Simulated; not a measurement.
**AlP: response to strain**

The parent structure is AlP in the zinc blende structure (space group F-43m, No. 216; a = 5.507 Å). Axes: x, y, z lie along the cube axes.

Strains are applied to the cell and any free atomic positions relax; under biaxial strain the out-of-plane vector relaxes too; under stress the whole cell relaxes.

All numbers come from DFT with PBE, PAW potentials and a 420 eV plane-wave cutoff, no spin-orbit coupling, earlier PAW set.

Notes on the quantities. energy relative to the base: free energy F.

| variant | smallest direct gap | space group | band gap | energy relative to the base | gap character |
|---|---|---|---|---|---|
| base | 3.09 eV | F-43m (No. 216) | 1.63 eV | 0 meV/atom | – |
| biaxial strain +4.47 %, plane normal [110], relaxed out of plane | 2.07 eV | Imm2 (No. 44) | … | +43 meV/atom | indirect, Γ → X |
| biaxial strain +3.69 %, plane normal [111], relaxed out of plane | 2.28 eV | R3m (No. 160) | 1.43 eV | +31 meV/atom | indirect, Γ → F |
| uniaxial stress, 8 GPa tension along x | … | I-4m2 (No. 119) | 1.34 eV | +39 meV/atom | indirect, Γ → X |
| uniaxial stress, 5 GPa compression along z | 2.95 eV | I-4m2 (No. 119) | 1.02 eV | +26 meV/atom | indirect, Γ → M |
| tensor shear ε_yz = +3.54 % | 2.55 eV | Imm2 (No. 44) | … | +20 meV/atom | indirect, Γ → X |

Complete the table.


- biaxial strain +4.47 %, plane normal [110], relaxed out of plane, band gap: 1.36 eV
- uniaxial stress, 8 GPa tension along x, smallest direct gap: 2.53 eV
- tensor shear ε_yz = +3.54 %, band gap: 1.09 eV

A biaxial case was relaxed in a doubled cell and then solved in the primitive one. Beyond what the load breaks, stability against distortions was not tested. Labels are those of the standard path for the cell's own space group.
